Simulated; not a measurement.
For PbI2 (R-3m, No. 166, 6 atoms in the cell; start COD 9009143), PBEsol (plane waves, PAW) gives:

```
Property                Value
-------------------  --------
lattice parameter a   4.540 Å
lattice parameter c  42.601 Å
band gap              2.17 eV
```

Question: What does r²SCAN+rVV10 (PAW) give for the same quantities?

Answer: 
- lattice constant a: 4.559 Å (grows by 0.4 %)
- lattice parameter c: 42.413 Å (decreases by 0.4 %)
- band gap: 2.60 eV (increases by 0.43 eV)

Changes are worked out from the printed values.

Unless a cell is named, each level is at its own relaxed cell (PBEsol 42.25, r²SCAN+rVV10 42.42 Å³/atom).

Levels without +SOC leave out spin–orbit coupling, which shifts energies and cells of such heavy elements.

Levels without +SOC have no spin–orbit coupling; where heavier elements are present it shifts gaps, mostly down, and can invert bands. Density-functional gaps are differences of (generalised) Kohn–Sham levels.

The program's density-functional and Hartree–Fock values are scalar-relativistic unless marked +SOC, with PAW data made under PBE.
